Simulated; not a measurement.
# Bare Pd wire along [100], 13 atoms a period

Computed with PBE (plane waves to 420 eV, PAW). Mesh 1×1×16. No spin polarisation, so a magnetic state wasn't tested. It repeats along c; a and b span vacuum. An idealised model, cut from the bulk lattice. Symmetry and one short period hold its shape; lower forms weren't sought. Buckling under compression is shut out by symmetry and the short period.

- period along the axis (13 atoms) = 2.747 Å
- largest distance between nuclei across the axis = 8.96 Å
- energy over the bulk Pd = +769 meV/atom
- PBE gap = none (under 0.01 eV)
- work function (PBE) = 4.74 eV
- axial stiffness dF/dε = 102 nN

```
CELL_PARAMETERS angstrom
     19.00000     0.00000     0.00000
      0.00000    19.00000     0.00000
      0.00000     0.00000     2.74738
ATOMIC_POSITIONS crystal
  Pd 0.26420 0.50000 0.00000
  Pd 0.37651 0.37651 0.00000
  Pd 0.38075 0.50000 0.50000
  Pd 0.37651 0.62349 0.00000
  Pd 0.50000 0.26420 0.00000
  Pd 0.50000 0.38075 0.50000
  Pd 0.50000 0.50000 0.00000
  Pd 0.50000 0.61925 0.50000
  Pd 0.50000 0.73580 0.00000
  Pd 0.62349 0.37651 0.00000
  Pd 0.61925 0.50000 0.50000
  Pd 0.62349 0.62349 0.00000
  Pd 0.73580 0.50000 0.00000
```
